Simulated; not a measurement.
A geometry from early in the relaxation of a constructed model of the (111) surface of fcc Rh, a layer of Mn in place of the second plane (bottom of the slab: a bare face, its two planes held).

```
CELL_PARAMETERS angstrom
      2.70822     0.00000     0.00000
     -1.35411     2.34539     0.00000
      0.00000     0.00000    27.50000
ATOMIC_POSITIONS crystal
  Rh 0.33333 0.66667 0.29963
  Rh 0.66667 0.33334 0.38004
  Rh 0.00000 0.00000 0.46045
  Rh 0.33333 0.66667 0.54086
  Mn 0.66667 0.33334 0.62061
  Rh 0.00000 0.00000 0.70037
```

Slab: 6 atoms, 11.0 Å thick at the start with caps and adatoms (thin: gaps and levels are the slab's own); k 16x16x1, smearing 0.1 eV, dipole-corrected; one frame; start symmetry kept, larger cells not searched; spin-polarised, no spin-orbit, no U.

Problem. Which of the free atoms feel forces over three tenths of the largest in PBE run with an electronic-structure code, and what are they? Held atoms (counted from 1): 1, 2.

Solution. 

```csv
atom,Fx (eV/Å),Fy,Fz
Rh6,0.00,0.00,-1.02
Rh4,0.00,0.00,0.74
Mn5,0.00,0.00,0.50
Rh3,0.00,0.00,-0.37
```
